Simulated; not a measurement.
The parent structure is SiO2 (space group P3_221, No. 154; a = 5.022 Å, c = 5.510 Å).

(Cell as relaxed with PBE.)

Levels (PAW): PBE (420 eV, no SOC); PBEsol (420 eV, no spin-orbit coupling).

Each level relaxes its own structure.

```tsv
base	PBE	PBEsol
volume per atom	13.37 Å³	12.83 Å³
lattice parameter a	5.022 Å	4.949 Å
band gap	5.68 eV	5.72 eV
```

One thing is altered: Se takes the place of O on all its sites; the structure is relaxed again.

| quantity | PBE | PBEsol |
|---|---|---|
| shift of the gap caused by the change | -4.01 eV | ? |
| gap character | indirect, K–Γ (40 % along) → Γ–A (33 % along) | ? |
| volume per atom | 26.57 Å³ | ? |
| band gap | 1.67 eV | ? |

Q: Given the PBE results, estimate those of PBEsol.

A: 
- shift of the gap caused by the change, PBEsol: -4.29 eV
- gap character, PBEsol: indirect, K–Γ (33 % along) → Γ–A (33 % along)
- volume per atom, PBEsol: 24.70 Å³
- band gap, PBEsol: 1.43 eV

PBE's shift of the gap caused by the change lies 0.275 eV above PBEsol's; PBE's volume per atom lies 1.87 Å³ above PBEsol's (7.6 %); PBE's band gap lies 0.24 eV above PBEsol's; the two agree on the gap character. Neither level is exact; PBEsol is the comparison here, not a measurement.

No phonon test of stability was made. As relaxed here, SiSe2 is a hypothetical phase, not in the database extracts checked.
